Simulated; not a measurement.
Symmetric slabs, relaxed from ideal cuts in 1x1 cells, of elemental solids: work function (eV) by functional, in the program (plane waves, PAW). All structures are PBE's; the other columns are single points with references at the same level. No spin-orbit coupling, Hubbard U or dispersion. The rows are a random draw from the class, without slabs that broke up, higher cuts of a face and adsorbates that left their site.

```csv
system,PBE (eV),r2SCAN (eV)
"fcc Cu (111), ideal cut with outer spacing 2.10 Å",4.80,?
"fcc Pd (100), ideal cut with outer spacing 1.97 Å",5.08,5.07
"hcp Ru (31-43), ideal cut with outer spacing 0.10 Å",4.64,4.63
"bcc W (331), ideal cut with outer spacing 0.37 Å",4.43,4.47
"hcp Re (11-21), ideal cut with outer spacing 0.66 Å",4.35,4.38
"bcc Li (111), ideal cut with outer spacing 0.99 Å",2.77,2.73
"fcc Al (320), ideal cut with outer spacing 0.56 Å",4.23,4.30
"hcp Ru (30-32), ideal cut with outer spacing 0.74 Å",4.87,4.88
```

**Question.** Fit a straight line y = a·x + b by least squares to the 7 complete rows (x: PBE (eV); y: r2SCAN (eV)).

**Answer.** the means are x̄ = 4.3386 and ȳ = 4.3514; Σ(x − x̄)² = 3.4037 and Σ(x − x̄)(y − ȳ) = 3.4577, so a = 1.016 and b = ȳ − a·x̄ = -0.056. The largest residual is 0.059.

**Question.** What does the line predict for the withheld row, fcc Cu (111), ideal cut with outer spacing 2.10 Å, and what did the calculation give?

**Answer.** the line gives 4.82; the calculation gave 4.83, a miss of 0.01, of the size of the fitted rows' scatter and rounding.

The program is a code for electronic structure.
